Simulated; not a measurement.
**Response to strain in KNbO3**

Consider KNbO₃ (space group P4mm, No. 99; a = 3.992 Å, c = 4.229 Å). Axes: x, y, z lie along a, b, c of the conventional cell.

Strains are applied to the cell and any free atomic positions relax; under stress the whole cell relaxes.

All numbers come from PBE (plane waves to 420 eV, PAW, scalar-relativistic without spin-orbit coupling), earlier PAW set.

Notes on the quantities. pressure: mean of the normal stresses, compression positive; energy relative to the base: free energy F.

```tsv
variant	pressure	energy relative to the base	volume per atom	band gap
base	0.00 GPa	0 meV/atom	13.48 Å³	1.60 eV
isotropic strain −0.28 %	1.08 GPa	+0.4 meV/atom	13.36 Å³	1.61 eV
isotropic strain +0.38 %	-1.39 GPa	+0.7 meV/atom	13.63 Å³	1.58 eV
isotropic strain +5.01 %	-12.51 GPa	+97 meV/atom	15.61 Å³	1.34 eV
uniaxial strain ε_yy = +0.73 %	-1.12 GPa	+0.7 meV/atom	13.58 Å³	1.58 eV
tensor shear ε_xy = −1.14 %	0.02 GPa	+2.0 meV/atom	13.48 Å³	1.59 eV
uniaxial stress, 2 GPa compression along z	–	+2.0 meV/atom	13.22 Å³	1.57 eV
```

Beyond what the load breaks, stability against distortions was not tested. This is not the structure that KNbO3 has at room temperature and ambient pressure.

The program is a quantum-chemistry and plane-wave code.
